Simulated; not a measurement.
Results of HSE06 (PAW) for spinel HgCr2O4.

Numerical settings: plane-wave cutoff 460 eV, 6×6×6 k mesh, Fermi–Dirac smearing 0.01 eV, spin-polarised with parallel moments, scalar-relativistic PAW data made under PBE.

Computed at the level's own relaxed cell.

Task: Estimate the band gap, smallest direct gap on the k points sampled and equilibrium lattice constant a that the calculation returns.

Result: 
band gap: 2.44 eV (on the SCF k mesh)
smallest direct gap on the k points sampled: 3.11 eV
equilibrium lattice constant a: 8.667 Å

Note: the magnetic order was assumed, not searched for or taken from measurement.

Spin–orbit coupling is not included.

Computing time: very roughly 2.0 core-hours.
